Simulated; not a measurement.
# Response to strain in hypothetical CdI2 type NbH2

The parent structure is NbH2 in the CdI2 type structure (space group P-3m1, No. 164; a = 2.855 Å, c = 4.806 Å; a hypothetical phase, not in the database extracts checked; layered, stacked along the Cartesian z axis; relaxed with 0.1 eV smearing). Axes: x lies along a and z along c of the hexagonal cell.

Strains are applied to the cell and any free atomic positions relax; under stress the whole cell relaxes.

The values are results of r2SCAN+rVV10, PAW, 500 eV (no spin-orbit coupling), not measurements.

Candidates:
(a) isotropic strain +1.07 %
(b) uniaxial stress, 0.5 GPa tension along z
(c) tensor shear ε_yz = +3.03 %

Notes on the quantities. energy relative to the base: free energy F.

Q: Order them by energy relative to the base, lowest first.

A: (c) tensor shear ε_yz = +3.03 % (-0.2 meV/atom), (b) uniaxial stress, 0.5 GPa tension along z (+0.5 meV/atom), (a) isotropic strain +1.07 % (+2.5 meV/atom)

The negative energy under shear shows that the parent is not a minimum: its symmetry holds it in place, and at this level it is unstable to this shear. Stability was not tested further. The final runs are not spin-polarised. An odd electron count without spin: NbH2.
